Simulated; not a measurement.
A computed series for Be: element substitutions

The parent structure is Be in the hcp (Mg type) structure (space group P6_3/mmc, No. 194).

```
CELL_PARAMETERS angstrom
      2.25712     0.00000     0.00000
     -1.12856     1.95472     0.00000
      0.00000     0.00000     3.55289
ATOMIC_POSITIONS crystal
  Be 0.33333 0.66667 0.75000
  Be 0.66667 0.33333 0.25000
```

Each row replaces one element on all its sites; cell and atoms are relaxed.

Levels (PAW): PBEsol (420 eV, no SOC); r2SCAN (500 eV, scalar-relativistic without spin-orbit coupling).

Pressures by level, all at the geometries relaxed with PBEsol:

| case | PBEsol | r2SCAN |
|---|---|---|
| base | 0.0 GPa | 1.1 GPa |
| Be → Cu | 0.0 GPa | ? |
| Be → Ba | 0.0 GPa | 1.1 GPa |
| Be → Mg | 0.0 GPa | 0.1 GPa |

Question: What belongs in the blanks?

Answer: 
- Be → Cu, r2SCAN: 1.9 GPa

Single points use the geometry relaxed with PBEsol. Their cutoffs differ, which shifts pressures a little. Stability against distortions was not tested. Ba is bcc at ambient pressure and is known in the hcp structure only under pressure. For Cu in this form, whether it has been made was not checked. The final runs are not spin-polarised. This is not the structure that Cu has at room temperature and ambient pressure.
